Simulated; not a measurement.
Starting structure for a constructed model of the (111) surface of silicon, c(2x4) T4 adatoms (bottom of the slab: one F an atom).

```
CELL_PARAMETERS angstrom
      7.73575     0.00000     0.00000
      0.00000     6.69935     0.00000
      0.00000     0.00000    26.50000
ATOMIC_POSITIONS crystal
  Si 0.25000 0.16667 0.37102
  Si 0.50000 0.66667 0.37102
  Si 0.75000 0.16667 0.37102
  Si 0.00000 0.66667 0.37102
  Si 0.50000 0.33333 0.40082
  Si 0.75000 0.83333 0.40082
  Si 0.00000 0.33333 0.40082
  Si 0.25000 0.83333 0.40082
  Si 0.50000 0.33333 0.49020
  Si 0.75000 0.83333 0.49020
  Si 0.00000 0.33333 0.49020
  Si 0.25000 0.83333 0.49020
  Si 0.00000 0.00000 0.51999
  Si 0.25000 0.50000 0.51999
  Si 0.50000 0.00000 0.51999
  Si 0.75000 0.50000 0.51999
  Si 0.00000 0.00000 0.60182
  Si 0.25000 0.50000 0.60937
  Si 0.50000 0.00000 0.60937
  Si 0.75000 0.50000 0.60937
  Si 0.25000 0.16667 0.63916
  Si 0.50000 0.66667 0.63916
  Si 0.75000 0.16667 0.63916
  Si 0.00000 0.66667 0.63916
  Si 0.00000 0.00000 0.69011
  F  0.25000 0.16667 0.30989
  F  0.50000 0.66667 0.30989
  F  0.75000 0.16667 0.30989
  F  0.00000 0.66667 0.30989
```

These are PBE (plane waves to 420 eV, PAW) values and carry that method's errors.

Model: 29-atom slab, 10.1 Å thick at the start with caps and adatoms (thin: gaps and levels are the slab's own), 4x5x1 mesh, Fermi-Dirac 0.025 eV, dipole correction, 8 atoms held, the rest relaxed; symmetry of the start imposed; no spin, no spin-orbit, no U. Held atoms (counted from 1): 1, 2, 3, 4, 5, 6, 7, 8.

**Question.** Which atoms move most when this structure relaxes, how far, and what energy is gained?

**Answer.** the energy falls by 0.84 eV. In PBE it is, or lies within 0.01 eV a 1x1 cell of, the lowest of the 3 structures of its composition computed so far; subsurface sites and larger cells were not tried. Moves over a fifth of the largest (Å, atoms counted from 1):

```
atom     Δx     Δy     Δz
----  -----  -----  -----
Si22   0.00  -0.07   0.48
Si13   0.00   0.00  -0.39
Si17   0.00   0.02  -0.27
Si19   0.00  -0.17   0.17
Si24   0.00   0.16  -0.14
Si25   0.00   0.01  -0.18
Si18   0.06   0.07   0.14
Si20  -0.06   0.07   0.14
Si21  -0.11  -0.05  -0.12
Si23   0.11  -0.05  -0.12
Si15   0.00   0.02   0.11
```

Path of the relaxation:

| step | E − E_final (eV) | largest force component (eV/Å) |
|---|---|---|
| 1 | 0.838 | 2.208 |
| 2 | 0.303 | 0.857 |
| 3 | 0.058 | 0.399 |
| 4 | 0.009 | 0.189 |
| 5 | 0.001 | 0.040 |
| 6 | 0.001 | 0.039 |
| 7 | 0.000 | 0.025 |
| 8 | 0.000 | 0.018 |
